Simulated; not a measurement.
**MgSe, response to strain**

The reference is MgSe in the rock salt structure (space group Fm-3m, No. 225; a = 5.5080 Å). Axes: x, y, z lie along the cube axes.

Strains are applied to the cell and any free atomic positions relax; under biaxial strain the out-of-plane vector relaxes too.

Computed with PBE/PAW, without spin-orbit coupling.

```json
[
 {"biaxial strain, plane normal [001], relaxed out of plane (%)": "0", "band gap (eV)": "1.77"},
 {"biaxial strain, plane normal [001], relaxed out of plane (%)": "0.5", "band gap (eV)": "1.73"},
 {"biaxial strain, plane normal [001], relaxed out of plane (%)": "1", "band gap (eV)": "1.68"},
 {"biaxial strain, plane normal [001], relaxed out of plane (%)": "1.5", "band gap (eV)": "1.64"},
 {"biaxial strain, plane normal [001], relaxed out of plane (%)": "2", "band gap (eV)": "1.60"},
 {"biaxial strain, plane normal [001], relaxed out of plane (%)": "2.5", "band gap (eV)": "?"},
 {"biaxial strain, plane normal [001], relaxed out of plane (%)": "3", "band gap (eV)": "1.53"}
]
```

Problem. Fit E_g = E₀ + Dε (ε in %) to the rows shown and predict the withheld row.

Solution. Least squares on the printed values gives E₀ = 1.77 eV, D = -80.9 meV per % of strain (largest residual 0.01 eV); this predicts 1.56 eV, and the run gives 1.56 eV, in agreement.

Stability against distortions was not tested.
